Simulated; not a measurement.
## Alloy series in Sn

The reference is Sn (space group I4_1/amd, No. 141; a = 5.947 Å, c = 3.212 Å).

The other end (x = 1) is Cd (space group I4_1/amd, No. 141; a hypothetical phase, not in the database extracts checked): 25.81 Å³/atom, gap zero; this end may not be an ambient phase.

Cd replaces a fraction x of Sn; each row is one arrangement (x, atoms in the cell, starting space group or random), fully relaxed.

Calculations: PBE (plane waves to 420 eV, PAW, no SOC).

Candidates:
(a) x(Cd) = 0.5, 6 atoms, Cm
(b) x(Cd) = 0.75, 8 atoms, C2/m
(c) x(Cd) = 0.25, 8 atoms, C2/m (arrangement A)
(d) x(Cd) = 0.625, 8 atoms, Cm

Base values:

- Volume per atom: 28.40 Å³

### Question
Order them by volume per atom, lowest first.

### Answer
(b) x(Cd) = 0.75, 8 atoms, C2/m (25.04 Å³), (d) x(Cd) = 0.625, 8 atoms, Cm (26.32 Å³), (a) x(Cd) = 0.5, 6 atoms, Cm (26.46 Å³), (c) x(Cd) = 0.25, 8 atoms, C2/m (arrangement A) (27.45 Å³)

These are small ordered cells, not random alloys; other orderings at the same x differ. No phonon test of stability was made. Under x(Cd) = 0.5, 6 atoms, Cm and x(Cd) = 0.75, 8 atoms, C2/m the cell changed shape so far that it is another structure.

The program is a code for electronic structure.
